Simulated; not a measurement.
```xyz
30
Lattice="3.4443 0.0000 0.0000 -1.7222 2.9829 0.0000 0.0000 0.0000 42.3321" Properties=species:S:1:pos:R:3 pbc="T T T"
Be     0.0000     0.0000     0.0002
S      0.0000     0.0000     2.1213
Be     0.0000     3.9772     2.8279
S      0.0000     3.9772     4.9382
Be     0.0000     1.9886     5.6428
S      0.0000     1.9886     7.7542
Be     0.0000     0.0000     8.4637
S      0.0000     0.0000    10.5849
Be     0.0000     1.9886    11.2911
S      0.0000     1.9886    13.4015
Be     0.0000     3.9772    14.1109
S      0.0000     3.9772    16.2320
Be     0.0000     1.9886    16.9386
S      0.0000     1.9886    19.0489
Be     0.0000     0.0000    19.7535
S      0.0000     0.0000    21.8649
Be     0.0000     3.9772    22.5744
S      0.0000     3.9772    24.6956
Be     0.0000     0.0000    25.4018
S      0.0000     0.0000    27.5122
Be     0.0000     1.9886    28.2216
S      0.0000     1.9886    30.3427
Be     0.0000     0.0000    31.0493
S      0.0000     0.0000    33.1596
Be     0.0000     3.9772    33.8642
S      0.0000     3.9772    35.9756
Be     0.0000     1.9886    36.6851
S      0.0000     1.9886    38.8063
Be     0.0000     3.9772    39.5125
S      0.0000     3.9772    41.6229
```

The numbers are results of PBE (plane waves to 420 eV, PAW), not measurements. Scalar-relativistic, without spin–orbit coupling; PBE gaps are too small against experiment. Its k-point mesh 9×9×1, Fermi–Dirac width 0.01 eV.

Which polytype is this, and how does it compare with the cubic form?

BeS 15R (hcchc), stacking ACBABCBACABACBC, hexagonality 40 %, space group R3m (a stacking that need not occur in nature); +2.1 meV/atom against 3C, layer spacing over a = 0.8194 (ideal 0.8165).
